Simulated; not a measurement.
# Na2S, response to strain

Start from Na2S in the anti-fluorite structure (space group Fm-3m, No. 225; a = 6.5014 Å). Axes: x, y, z lie along the cube axes.

Strains are applied to the cell and any free atomic positions relax; under biaxial strain the out-of-plane vector relaxes too.

Method: PBEsol (PAW, no SOC).

Notes on the quantities. energy relative to the base: free energy F.

```tsv
biaxial strain, plane normal [001], relaxed out of plane (%)	energy relative to the base (meV/atom)
0	0.0
0.5	0.2
1	0.9
1.5	1.9
2	3.4
2.5	?
3	7.7
```

Question: Fit ΔE = Aε² + Bε³ (ε in %) to the rows shown and predict the withheld row.

Answer: Least squares on the printed values gives A = 0.847 and B = 0.0026 meV/atom (largest residual 0.1 meV/atom); this predicts 5.3 meV/atom, and the run gives 5.3 meV/atom, in agreement.

Stability against distortions was not tested.
